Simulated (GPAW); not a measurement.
A series of runs on InN (P6_3mc, 12 atoms in the cell)

```yaml
crystal:
  lattice:
    - [3.44900, 0.00000, 0.00000]
    - [-1.72450, 2.98692, 0.00000]
    - [0.00000, 0.00000, 16.92411]
  atoms:
    - { symbol: In, position: [0.00000, 0.00000, 0.00000] }
    - { symbol: In, position: [0.00000, 0.00000, 0.50000] }
    - { symbol: In, position: [0.66667, 0.33333, 0.83325] }
    - { symbol: In, position: [0.33333, 0.66667, 0.33325] }
    - { symbol: In, position: [0.66667, 0.33333, 0.16650] }
    - { symbol: In, position: [0.33333, 0.66667, 0.66650] }
    - { symbol: N, position: [0.00000, 0.00000, 0.87460] }
    - { symbol: N, position: [0.00000, 0.00000, 0.37460] }
    - { symbol: N, position: [0.66667, 0.33333, 0.70785] }
    - { symbol: N, position: [0.33333, 0.66667, 0.20785] }
    - { symbol: N, position: [0.66667, 0.33333, 0.04150] }
    - { symbol: N, position: [0.33333, 0.66667, 0.54150] }
```

Base run A: LDA (Perdew-Wang 92), GPAW PAW datasets LDA (gpaw-data 1.0.1) run with GPAW, self-consistent single point.

Its settings: mode = pw; ecut = 900 eV; xc = LDA; kpts = 5 5 1; mesh shift (steps) = 0 0 0; occupations.name = fermi-dirac; occupations.width = 0.05 eV; nbands = -20; symmetry.symmorphic = false; symmetry.tolerance = 0.0005; maxiter = 150.

The starting cell was generated: these elements placed on a structure prototype, without a prior relaxation; it need not be a known phase or ordering of this composition. Its lattice was rescaled by a random factor within 2.5 % of one. The run gives no clean gap (levels at the Fermi energy touch, overlap or are partly filled at this smearing), which alone does not show that the compound is a metal. Without a gap this mesh is coarse (it stands for a supercell whose shortest vector is 17 Å).

ΔF is the free energy per atom less that of run A. 

Run A gave: largest force (eV/Å) 0.103; iterations 15.

Runs:
- B: mixer.beta, mixer.weight = 0.05, 1
- C: mixer.beta, mixer.weight = 0.05, 10
- D: mixer.beta, mixer.weight = 0.05, 20
- E: mixer.beta, mixer.weight = 0.05, 100
- F: mixer.beta, mixer.weight = 0.05, 200

### Question
Which runs reach the base run's state, and which is quickest in iterations?

### Answer
Runs B, C, D, E, F ended on the same solution as A (within 1 meV/atom). The fewest iterations to that state were 15 (A, C, D, E, F); the most were 18.

```csv
run,ΔF (meV/atom),largest force (eV/Å),iterations
A,0.00,0.103,15
B,0.00,0.104,18
C,0.00,0.103,15
D,0.00,0.103,15
E,0.00,0.103,15
F,0.00,0.103,15
```
